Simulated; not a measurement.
Consider Au in the fcc (Cu type) structure (space group Fm-3m, No. 225; relaxed with 0.1 eV smearing).

```
Au
1.0
    0.00000     2.07894     2.07894
    2.07894     0.00000     2.07894
    2.07894     2.07894     0.00000
Au
1
Direct
  0.00000   0.00000   0.00000
```

Cartesian axes are those of the cell as printed.

Method: PBE, PAW, 420 eV (no spin-orbit coupling).

For the base:

```
Quantity                        Result
-----------------------------  -------
Shortest interatomic distance  2.940 Å
```

It is then changed as follows: the cell is compressed by 2.50 % along z with no lateral relaxation, atoms relaxed at fixed cell.

Task: What happens to the stress, shortest interatomic distance and energy relative to the base?

Result: The stress (xx, yy, zz, yz, xz, xy; compression positive) is (3.7, 3.7, 4.1, 0.0, 0.0, 0.0) GPa; the shortest interatomic distance falls by 0.0365 Å, from 2.940 Å to 2.904 Å; the energy increases by 5.6 meV/atom.

The cells carry an imposed strain or load. Stability against distortions was not tested.
